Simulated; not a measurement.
# KNiF3, response to strain

Take KNiF3 in the cubic perovskite structure (space group Pm-3m, No. 221; ferromagnetic) as the base.

```yaml
crystal:
  lattice:
    - [4.00128, 0.00000, 0.00000]
    - [0.00000, 4.00128, 0.00000]
    - [0.00000, 0.00000, 4.00128]
  atoms:
    - { symbol: K, position: [0.00000, 0.00000, 0.00000] }
    - { symbol: Ni, position: [0.50000, 0.50000, 0.50000] }
    - { symbol: F, position: [0.00000, 0.50000, 0.50000] }
    - { symbol: F, position: [0.50000, 0.00000, 0.50000] }
    - { symbol: F, position: [0.50000, 0.50000, 0.00000] }
```

Cartesian axes are those of the cell as printed.

Strains are applied to the cell and any free atomic positions relax; under biaxial strain the out-of-plane vector relaxes too.

Computed with an electronic-structure code, PBEsol, PAW, cutoff 420 eV, no SOC.

| variant | largest site moment | gap character | space group |
|---|---|---|---|
| base | 1.67 μB | indirect, R → Γ | Pm-3m (No. 221) |
| biaxial strain −1.48 %, plane normal [001], relaxed out of plane | 1.66 μB | indirect, A → Γ | P4/mmm (No. 123) |
| isotropic strain −1.13 % | 1.67 μB | indirect, R → Γ | Pm-3m (No. 221) |
| uniaxial strain ε_zz = +4.97 % | 1.67 μB | indirect, A → Γ | P4/mmm (No. 123) |
| tensor shear ε_yz = −0.18 % | 1.67 μB | indirect, T → Γ | Cmmm (No. 65) |

No phonon test of stability was made. No Hubbard U is applied and the magnetic state is the run's own (KNiF3 ferromagnetic); small cells can't hold the antiferromagnetic order that many such compounds have, so gaps and moments can be off. A gap here joins edges of opposite spin (a spin-flip gap). Many cubic perovskites are stable only at high temperature; tilts and polar distortions were not tested. k-point labels follow each cell's own Brillouin zone.
